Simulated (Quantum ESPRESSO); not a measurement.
A working Quantum ESPRESSO input for Si3N4 (Fd-3m, 14 atoms in the cell) (DFT, PBE, plane waves, GBRV 1.5 ultrasoft (PBE) pseudopotentials):

```fortran
&control
 calculation = 'scf',
 outdir = './tmp',
 pseudo_dir = './',
 tprnfor = .true.,
 tstress = .true.,
/
&system
 ibrav = 2,
 celldm(1) = 14.71612503,
 nat = 14,
 ntyp = 2,
 ecutwfc = 40,
 ecutrho = 200,
 occupations = 'smearing',
 smearing = 'marzari-vanderbilt',
 degauss = 0.0036749,
/
&electrons
 conv_thr = 1.0d-10,
/
ATOMIC_SPECIES
Si    28.0850  si_pbe_v1.uspp.F.UPF
N     14.0070  n_pbe_v1.2.uspp.F.UPF
ATOMIC_POSITIONS crystal
Si    0.12500000    0.12500000    0.12500000
Si    0.62500000    0.12500000    0.12500000
Si    0.12500000    0.62500000    0.12500000
Si    0.12500000    0.12500000    0.62500000
Si    0.75000000    0.75000000    0.75000000
Si    0.50000000    0.50000000    0.50000000
N     0.36260000    0.36260000    0.36260000
N     0.91220000    0.36260000    0.36260000
N     0.36260000    0.91220000    0.36260000
N     0.36260000    0.36260000    0.91220000
N     0.88740000    0.88740000    0.88740000
N     0.33780000    0.88740000    0.88740000
N     0.88740000    0.33780000    0.88740000
N     0.88740000    0.88740000    0.33780000
K_POINTS automatic
6 6 6  1 1 1
```

The run converged in 12 iterations: free energy E − TS -2988.0282 eV; top of the valence band (on the code's own zero) 10.92 eV; gap on the k-point mesh 3.54 eV; pressure 5.03 GPa; largest force (vector length) 2.928 eV/Å. Each of these slips is then made, one at a time:

(1)
```diff
- ecutrho = 200,
```

(2)
```diff
- conv_thr = 1.0d-10,
+ conv_thr = 1.0d-2,
```

Q: Predict the outcome of each change.

A: 
(1) Without this line the density cutoff falls back to the code's default of four times ecutwfc, which is lower than the value set but makes no real difference here. The run converged in 12 iterations, and against the sound input the free energy stays essentially unchanged (within 1 meV/atom), the pressure stays at 5.03 GPa, the largest force stays at 2.928 eV/Å and the gap on the mesh stays at 3.543 eV.

(2) A convergence threshold that is too loose. The run converged in 4 iterations without an error; against the sound input the free energy stays essentially unchanged (within 1 meV/atom), the pressure goes from 5.03 to 4.17 GPa, the largest force goes from 2.928 to 2.819 eV/Å and the gap on the mesh goes from 3.543 to 3.525 eV. The full log also holds: “SCF correction compared to forces is large: reduce conv_thr to get better values”.

The starting cell was generated: these elements placed on a structure prototype, without a prior relaxation; it need not be a known phase or ordering of this composition. Its lattice was rescaled by a random factor within 2.5 % of one. In the base run, with a pressure of about 5 GPa the cell is away from its equilibrium volume at this level. In the base run, forces exceed 1 eV/Å. The shifted mesh does not hold Γ, so a gap read on it misses any band edge there.

Left out of this page: 3 runs of the series outside the window shown, repeating another row's setting, or not comparable.
